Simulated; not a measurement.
Input and output of a self-consistent single point for Li2Se (P1, 3 atoms in the cell) (unnamed code)

Method: PBE0, default PAW files made with PBE (plane waves; the unnamed code).

Input as run:

Unnamed-code input:
```yaml
crystal:
  lattice:
    - [0.00000000, 2.97604500, 2.97604500]
    - [2.97604500, 0.00000000, 2.97604500]
    - [2.97604500, 2.97604500, 0.00000000]
  atoms:
    - { symbol: Li, position: [0.74867500, 0.75702300, 0.72910800] }
    - { symbol: Li, position: [0.25200700, 0.24031900, 0.26058000] }
    - { symbol: Se, position: [-0.00068200, 0.00265700, 0.01031100] }
basis:
  ecutwfc: 420.0
kpoints:
  mp_grid: { grid: [5, 5, 5] }
hamiltonian:
  xc: pbe0
  pseudopotentials: { kind: paw }
scf:
  occupations: { method: fermi_dirac, width: 0.01 }
output:
  forces: true
  eigenvalues: true
  stress: true
```

Output, abridged:

```
WARN output.stress: scf.convergence.dr2_threshold = 1e-7 eV (the SCF's general default) is looser than the 3e-10 eV advised for a printed stress (1e-10 eV for …
WARN output.stress: scf.exx.energy_threshold = 1e-6 eV is looser than the 3e-8 eV advised for a stress under a hybrid functional (1e-8 eV for each atom of the …
WARN dft: RAYON_NUM_THREADS=1 ignored (pool sized by the plan → 1); use --threads N
Pseudopotentials: kind: paw
Pseudopotential: Li, paw, valence charge 3
Pseudopotential: Se, paw, valence charge 16
Crystal: 3 atoms, lattice volume = 52.717 Å³
Basis set: ecut = 420 eV, 965 PW (Γ), exchange–correlation on 60×60×60 points (8 copies of the dense FFT grid, shifted against one another)
Bands: 15, of which v1, the nominal top of the filled ones, is band 11 counted from 1 (10 counted from 0)
Symmetry: 1 space group operations
Space group: P1 (ITA 1), of the structure as read, at distance tolerance 3.7e-5 Å
k-points: 63 of 125 (time reversal used)
PAW frozen core: Se, regenerated for the run's functional, and the local potential with it
Initial density: superposition of atomic densities (neutral atoms: chi_scale 0, normalization atom), corrected by the library's trained network
Initial wavefunctions: pseudopotential atomic-orbital guess
Eigensolver: davidson
Functional: x = pbe(κ = 0.804, μ = 0.2195149727645171), c = pbe(β = 0.06672455060314922), warm-up for x = 0.75 pbe(κ = 0.804, μ = 0.2195149727645171) + 0.25 exact, c = pbe(β = 0.06672455060314922)
   [... inner SCF lines left out ...]
SCF 1 stopped early in 2 iterations: F = -5882.238545 eV  dr2 = 8.56e-6
Functional: x = 0.75 pbe(κ = 0.804, μ = 0.2195149727645171) + 0.25 exact, c = pbe(β = 0.06672455060314922)
Exchange kernel: α = 0.2500, full range, Wigner–Seitz truncation, v(0) = 12184.7829 eV·Å³, q-mesh 5×5×5, nearest image of the exchange supercell L = 21.04 Å, …
SCF 2 stopped early in 6 iterations: F = -5884.116160 eV  dr2 = 9.93e-7
hybrid outer 1: dexx = +4.317e-3 eV, tail = 4.65e-5 eV
Exchange kernel: α = 0.2500, full range, Wigner–Seitz truncation, v(0) = 12184.7829 eV·Å³, q-mesh 5×5×5, nearest image of the exchange supercell L = 21.04 Å, …
SCF 3 converged in 6 iterations: F = -5884.116324 eV  dr2 = 3.40e-10
hybrid outer 2: dexx = +2.559e-7 eV, tail = 1.15e-8 eV, Δε = 2.56e-3 eV (about 9.66e-5 eV left of the loop's levels), ΔF = 4.56e-4 eV/Å (tail 2.21e-4)
hybrid SCF converged: 2 outer / 12 inner (+2 warm-up), last move |dexx| = 2.56e-7 eV, tail = 1.15e-8 eV
Stability not checked (fock_operator)
Free energy (F): -5884.116324 eV
Frozen-core exchange: fock
Harris-Foulkes:  -5884.116324 eV  (|F-HF|=3.21e-10)
Internal energy: -5884.116324 eV  (E = F + TS)
E sigma→0 (E₀):  -5884.116324 eV
Fermi energy:    5.033031 eV
--- Per-component energies (eV) ---
  E_band       = -659.402122
  E_kinetic    = 164.251636
  E_local      = -2996.118795  (includes V_loc(G=0)·N_el)
  E_nonlocal   = -663.256260
  E_hartree    = 1421.576202
  E_xc         = -98.103340
  E_vxc        = -98.978816  (∫ρ·V_xc dr)
  E_exx        = -100.494889  (= α·E_x^exact, valence–valence)
  E_paw        = -1881.871416  (= ΣΔE_a)
  E_vpaw       = 292.537605  (= ΣTr[D̂ρ^β])
  E_aug_tail   = -0.000445  (compensation charges beyond the density's cutoff)
  E_ewald      = -1729.003438
  E_core_change = -1.095578  (= ΣΔE_core)
  E_smearing   = -0.000000  (= −TS)
  E_closure    = -0.000000  (closes the sum)
  Σ components = -5884.116324   (vs F -5884.116324, Δ=0.00e0)
--- Forces (eV/Å), atoms counted from 1 ---
  atom   1  Li     0.18262612     0.25013803    -0.09542125
  atom   2  Li     0.03193861    -0.08264453     0.07697038
  atom   3  Se    -0.21457706    -0.16751982     0.01847830
  max |Σ_I F_I| component: 2.74e-5 eV/Å
--- Stress (GPa, compression-positive) ---
        0.448419       0.274511      -0.406029
        0.274511       0.525664      -0.186896
       -0.406029      -0.186896       0.495240
  P = ⅓ Tr σ = 0.4898 GPa (4.898 kbar)
  The stress holds the Pulay correction. Without it, at fixed plane waves, as pw.x and ABINIT print it: P = 0.4800 GPa
--- Band table (eV; the first three rows and the last of 63) ---
  k-point 0: bands = ["-46.5883", "-46.5872", "-46.5864", "-46.5834", "-46.5832", "-45.1634", "-45.1347", "-9.9698", "2.4972", "2.6446", "2.7029", "7.7467", "10.0145", "10.0302", "10.0649"]
  k-point 1: bands = ["-46.5885", "-46.5872", "-46.5864", "-46.5833", "-46.5832", "-45.1607", "-45.1367", "-9.8298", "1.0731", "2.3914", "2.4632", "8.6494", "10.5774", "10.6150", "11.0581"]
  k-point 2: bands = ["-46.5889", "-46.5871", "-46.5863", "-46.5833", "-46.5832", "-45.1540", "-45.1421", "-9.5772", "-0.5046", "2.0554", "2.1373", "9.4364", "10.4794", "10.5941", "12.3497"]
  k-point 62: bands = ["-46.5886", "-46.5874", "-46.5865", "-46.5833", "-46.5831", "-45.1493", "-45.1463", "-9.4620", "-0.3996", "1.1626", "1.7171", "9.4138", "10.8985", "11.5722", "13.1220"]
```

The run converged, with 14 iterations in all over 3 SCF loops.

The starting cell comes from a database of computed structures (which also holds hypothetical and non-ambient phases and stackings), without a prior relaxation at this level. Its atoms were displaced at random from the sites of space group no. 225. The unnamed code's pressure includes its estimate of the finite-basis (Pulay) stress. A gap read from the levels on this 5×5×5 mesh is not converged in the mesh: another mesh or the band path of this cell gives a smaller one.

Cost on one core of a shared machine: roughly 2 min.
